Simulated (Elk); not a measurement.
**How a calculation on KCd3 (Fm-3m, 4 atoms in the cell) responds to its settings**

```xyz
4
Lattice="0.0000 3.9107 3.9107 3.9107 0.0000 3.9107 3.9107 3.9107 0.0000" Properties=species:S:1:pos:R:3 pbc="T T T"
K      0.0000     0.0000     0.0000
Cd     1.9554     1.9554     1.9554
Cd     5.8661     5.8661     5.8661
Cd     3.9107     3.9107     3.9107
```

Base run A: PBEsol, all-electron FP-LAPW, Elk's shipped species files, default APW+lo basis in Elk, self-consistent single point.

Its settings: xctype = 22; rgkmax = 7; stype = 0; swidth = 0.00367493 Ha; ngridk = 4 4 4.

The starting cell comes from a database of computed structures (which also holds hypothetical and non-ambient phases and stackings), without a prior relaxation at this level. Values depend on the basis (sphere radii, cutoffs, local orbitals), which need not be converged. All runs keep the same 4 × 4 × 4 k-mesh, which is coarse for a metal: at small widths the occupations of its few levels hardly change, so the flat energies there don't show convergence with k-points.

ΔE is the total energy (no entropy term) per atom less that of run A. 

```
run          swidth  ΔE (meV/atom)
---  --------------  -------------
A     0.00367493 Ha           0.00
B    7.34986e-05 Ha          -1.86
C    0.000367493 Ha          -1.83
D    0.000918733 Ha          -1.83
E     0.00183747 Ha          -1.81
F      0.0055124 Ha            2.8
G     0.00734986 Ha            6.1
H      0.0110248 Ha           14.3
I      0.0183747 Ha           32.6
J      0.0293995 Ha           61.0
```

Run G against A: The total energy rises by 6.1 meV/atom.

Run D against A: The total energy goes down by 1.8 meV/atom.

Run C against A: The total energy goes down by 1.8 meV/atom.
